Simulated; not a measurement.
## A computed series for MoS2: element substitutions

Take MoS₂ in the 2H-MoS2 type structure (space group P6_3/mmc, No. 194; a = 3.1732 Å, c = 12.4370 Å; layered, stacked along the Cartesian z axis) as the base.

Each row replaces one element on all its sites; cell and atoms are relaxed.

All numbers come from an electronic-structure code, r2SCAN+rVV10, PAW, cutoff 500 eV, no spin-orbit coupling, earlier PAW set.

Candidates:
(a) S → Pd
(b) Mo → Pb
(c) Mo → Re

Base values:

| Property | Result |
|---|---|
| Lattice parameter a | 3.173 Å |

Order them by lattice parameter a, lowest first.

(a) S → Pd (2.781 Å), (c) Mo → Re (3.242 Å), (b) Mo → Pb (3.825 Å)

The magnetic state is the one reached from the starting moments; the real material's order can differ, and small cells can't hold many antiferromagnetic ones. Stability against distortions was not tested. As relaxed here, MoPd2, PbS2 and ReS2 are hypothetical phases, not in the database extracts checked. Spin-polarised in the final run: ReS2; the other runs are not. MoPd2 and PbS2 changed shape or symmetry markedly on relaxing and may have left the parent's structure type.
